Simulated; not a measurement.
# AgNO3 (R3c, No. 161; structure not from a measured cell): band gap by level of theory

No measured value is used here.

```tsv
level (code)	value (eV)	cell (Å³/atom)
LDA	1.55	11.56
r²SCAN	2.22	12.58
r²SCAN-D4	2.21	12.25
r²SCAN+rVV10	2.16	12.00
```

Computed values are for a static lattice. Levels without +SOC have no spin–orbit coupling; where heavier elements are present it shifts gaps, mostly down, and can invert bands.  LDA, r²SCAN, r²SCAN-D4, r²SCAN+rVV10: the gap is read on the k mesh or supercell of the run alone and can be too large. LDA, r²SCAN, r²SCAN-D4, r²SCAN+rVV10: the relaxation could not lower the start's symmetry, so the cell can be a saddle point above a distorted one. Each level is taken at its own relaxed cell. In the r²SCAN-D4 run an interatomic distance lies near a switch of the dispersion term, which can move the cell. The program's density-functional and Hartree–Fock values are scalar-relativistic unless marked +SOC, with PAW data made under PBE.

The program is a quantum-chemistry and plane-wave code.
